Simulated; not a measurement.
Starting structure for H2 on the 1x1 (11-20) surface of corundum (cut with top plane 3 O), one in a 1x1 cell, started at the site 'top O #2'.

Host crystal: corundum, with a band gap (PBE, scalar-relativistic without spin-orbit coupling).

```
CELL_PARAMETERS angstrom
      5.18160     0.00000     0.00000
      0.71886     7.03251     0.00000
      0.00000     0.00000    26.00000
ATOMIC_POSITIONS crystal
  O  0.50000 0.75000 0.37215
  O  0.85882 0.40052 0.38162
  O  0.14118 0.09948 0.38162
  Al 0.76023 0.63607 0.40612
  Al 0.81354 0.15668 0.41001
  Al 0.23977 0.86393 0.40612
  Al 0.18646 0.34332 0.41001
  O  0.84858 0.90042 0.43102
  O  0.15142 0.59958 0.43102
  O  0.50000 0.25000 0.43944
  O  0.00000 0.25000 0.46895
  O  0.34991 0.90355 0.47359
  O  0.65009 0.59645 0.47359
  Al 0.29310 0.14590 0.50367
  Al 0.29310 0.64590 0.49633
  Al 0.70690 0.35410 0.50367
  Al 0.70690 0.85410 0.49633
  O  0.34991 0.40355 0.52641
  O  0.65009 0.09645 0.52641
  O  0.00000 0.75000 0.53105
  O  0.50000 0.75000 0.56056
  O  0.84858 0.40042 0.56898
  O  0.15142 0.09958 0.56898
  Al 0.81354 0.65668 0.58999
  Al 0.76023 0.13607 0.59388
  Al 0.18646 0.84332 0.58999
  Al 0.23977 0.36393 0.59388
  O  0.85882 0.90052 0.61838
  O  0.14118 0.59948 0.61838
  O  0.50000 0.25000 0.62785
  H  0.78548 0.90052 0.68939
  H  0.93216 0.90052 0.68939
```

Method: PBE with D3(BJ) dispersion (plane waves to 420 eV, PAW).

Slab: 32 atoms, 6.6 Å thick at the start under the adsorbate (thin: gaps and levels are the slab's own); k 4x3x1, smearing 0.01 eV, dipole-corrected; 13 atoms held, the rest relaxed; no symmetry held; no spin, no spin-orbit, no U. Held atoms (counted from 1): 1, 2, 3, 4, 5, 6, 7, 8, 9, 10, 11, 12, 13.

### Question
Which atoms move most when this structure relaxes, how far, and what energy is gained?

### Answer
the energy falls by 1.20 eV. At the end no host atom lies within bonding distance. In D3-corrected PBE it is, or lies within 0.03 eV of, the lowest of the starts that converged. Moves over a fifth of the largest (Å, atoms counted from 1):

| atom | Δx | Δy | Δz |
|---|---|---|---|
| H31 | 2.83 | -0.08 | -0.71 |
| H32 | 2.39 | 0.58 | -0.99 |

Path of the relaxation:

| step | E − E_final (eV) | largest force component (eV/Å) |
|---|---|---|
| 1 | 1.195 | 2.420 |
| 8 | 0.303 | 0.085 |
| 16 | 0.289 | 0.051 |
| 26 | 0.283 | 0.092 |
| 33 | 0.276 | 0.144 |
| 40 | 0.240 | 0.309 |
| 46 | 0.126 | 0.122 |
| 53 | 0.000 | 0.023 |
